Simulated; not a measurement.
A run: GaCuSe2 with a change (tensor shear ε_xz = +0.40 %); the program, PBE, PAW, cutoff 420 eV, without spin-orbit coupling.

Input:

Input:
```yaml
crystal:
  lattice:
    - [-2.8133562832, 2.8358815482, 5.6199727223]
    - [2.8584068132, -2.8358815482, 5.6426597747]
    - [2.8133562832, 2.8358815482, -5.6199727223]
  atoms:
    - { symbol: Ga, position: [0.5, 0.5, 0] }
    - { symbol: Ga, position: [0.25, 0.75, 0.5] }
    - { symbol: Cu, position: [0, 0, 0] }
    - { symbol: Cu, position: [0.75, 0.25, 0.5] }
    - { symbol: Se, position: [0.875, 0.8812174398, 0.5062174398] }
    - { symbol: Se, position: [0.1187825602, 0.625, 0.9937825602] }
    - { symbol: Se, position: [0.375, 0.3687825602, 0.4937825602] }
    - { symbol: Se, position: [0.6312174398, 0.125, 0.0062174398] }
basis: { ecutwfc: 420, ecutrho_ratio: 4, xc_grid: 2, fft_grid_basis: typed }
kpoints: { mp_grid: { grid: [8, 8, 8] } }
hamiltonian:
  xc: pbe
  dispersion: none
  pseudopotentials: { kind: paw }
scf: { occupations: { method: fermi_dirac, width: 0.05 }, convergence: { dr2_threshold: 0.0000000008 } }
relax: { f_tol: 0.005, max_steps: 50 }
output: { forces: true, stress: true }
checkpoint: { write: state.ck, write_every: 1000 }
```

Output (explanatory and most iteration lines left out):

```
Relaxation: its limit of steps is 50 (relax.max_steps)
Pseudopotential: Ga, paw, valence charge 13
Pseudopotential: Cu, paw, valence charge 19
Pseudopotential: Se, paw, valence charge 16
Crystal: 8 atoms, lattice volume = 181.150 Å³
Basis set: ecut = 420 eV, 3545 PW (Γ), exchange–correlation on 96×96×96 points (8 copies of the dense FFT grid, shifted against one another)
Bands: 77, of which v1, the nominal top of the filled ones, is band 64 counted from 1 (63 counted from 0)
Symmetry: 2 space group operations
Space group: C2 (ITA 5), of the structure as read, at distance tolerance 5.7e-5 Å
k-points: 150 of 512 (time reversal used)
Functional: x = pbe(κ = 0.804, μ = 0.2195149727645171), c = pbe(β = 0.06672455060314922)
SCF iter   1: F=—  HF=-42696.527014 eV  |F-HF|=—  |Δ(HF+E_count)|=         —  Δρ=7.39e-4  dr2=1.13e-3  ethr=1.77e-3  ⟨swp⟩=6.0  Hψ=40531  notcnv=0  defer=17
SCF iter   2: F=—  HF=-42696.527900 eV  |F-HF|=—  |Δ(HF+E_count)|=   8.86e-4  Δρ=4.42e-4  dr2=2.87e-4  ethr=8.84e-7  ⟨swp⟩=3.0  Hψ=23934  notcnv=0  defer=126
SCF 1 converged in 9 iterations: F = -42696.527933 eV  dr2 = 5.93e-10
relax step   1: F+E_penalty+E_count = -42696.52793315 eV  Δ(F+E_penalty+E_count) = +0.000e0 eV  max|allowed force component| = 5.205e-2 eV/Å  Δτ_max = 0.0000 Å  (9 SCF iters, accepted)
Crystal: 8 atoms, lattice volume = 181.150 Å³
SCF iter   1: F=—  HF=-42696.528429 eV  |F-HF|=—  |Δ(HF+E_count)|=         —  Δρ=3.05e-4  dr2=6.28e-5  ethr=4.96e-8  ⟨swp⟩=2.0  Hψ=31128  notcnv=0  defer=828
SCF iter   2: F=—  HF=-42696.528410 eV  |F-HF|=—  |Δ(HF+E_count)|=   1.87e-5  Δρ=1.51e-4  dr2=1.57e-5  ethr=4.91e-8  ⟨swp⟩=2.0  Hψ=12220  notcnv=0  defer=828
SCF 2 converged in 7 iterations: F = -42696.528401 eV  dr2 = 6.76e-10
relax step   2: F+E_penalty+E_count = -42696.52840148 eV  Δ(F+E_penalty+E_count) = -4.683e-4 eV  max|allowed force component| = 2.508e-2 eV/Å  Δτ_max = 0.0029 Å  (7 SCF iters, accepted)
Crystal: 8 atoms, lattice volume = 181.150 Å³
SCF iter   1: F=—  HF=-42696.528630 eV  |F-HF|=—  |Δ(HF+E_count)|=         —  Δρ=2.25e-4  dr2=5.98e-5  ethr=8.09e-7  ⟨swp⟩=2.3  Hψ=19683  notcnv=0  defer=828
SCF iter   2: F=—  HF=-42696.528617 eV  |F-HF|=—  |Δ(HF+E_count)|=   1.30e-5  Δρ=1.19e-4  dr2=1.72e-5  ethr=4.67e-8  ⟨swp⟩=1.0  Hψ=13350  notcnv=0  defer=828
SCF 3 converged in 7 iterations: F = -42696.528601 eV  dr2 = 7.20e-10
relax step   3: F+E_penalty+E_count = -42696.52860105 eV  Δ(F+E_penalty+E_count) = -1.996e-4 eV  max|allowed force component| = 2.476e-3 eV/Å  Δτ_max = 0.0043 Å  (7 SCF iters, accepted)
SCF converged after 7 iterations
Free energy (F): -42696.528601 eV
Internal energy: -42696.527714 eV  (E = F + TS)
E sigma→0 (E₀):  -42696.528158 eV
Entropy (-TS):   -0.000887 eV (-0.111 meV/atom)
Fermi energy:    8.357478 eV
--- Forces (eV/Å), atoms counted from 1 ---
  atom   1  Ga    -0.00247559    -0.00192904     0.00003608
  atom   2  Ga     0.00247559    -0.00192904    -0.00003608
  atom   3  Cu    -0.00028079     0.00180957     0.00011042
  atom   4  Cu     0.00028079     0.00180957    -0.00011042
  atom   5  Se     0.00042653     0.00205188    -0.00163808
  atom   6  Se     0.00000000    -0.00162534     0.00000000
  atom   7  Se    -0.00042653     0.00205188     0.00163808
  atom   8  Se     0.00000000    -0.00225470     0.00000000
--- Stress (GPa, compression-positive) ---
        0.000484       0.000000      -0.316221
        0.000000      -0.000902       0.000000
       -0.316221       0.000000      -0.000163
  P = ⅓ Tr σ = -0.0002 GPa (-0.002 kbar)
--- Relaxed structure (3 steps of the walk, 3 accepted, 0 SCFs on fresh bases) ---
  atoms:
    - { symbol: Ga, position: [0.5004874642906328, 0.49979424768396774, 0.0002838554587189122] }
    - { symbol: Ga, position: [0.25048960777475127, 0.7502057523160324, 0.5006932166066651] }
    - { symbol: Cu, position: [0.0009220306324092429, -0.00015581433579257264, 0.0007682244262868844] }
    - { symbol: Cu, position: [0.7509240387620796, 0.25015581433579265, 0.501077844968202] }
    - { symbol: Se, position: [0.8740861599891872, 0.8811241374154211, 0.5053707015863607] }
    - { symbol: Se, position: [0.1182059389110519, 0.6250000000000001, 0.9932059389110517] }
    - { symbol: Se, position: [0.3742465641709395, 0.36887586258457905, 0.49296202257376603] }
    - { symbol: Se, position: [0.630638195468949, 0.125, 0.005638195468948953] }
```

The cells carry an imposed strain or load. Stability against distortions was not tested. The final runs are not spin-polarised. The cell was made from GaCuSe2 in the chalcopyrite structure (space group I-42d, No. 122) by this change: tensor shear ε_xz = +0.40 %.
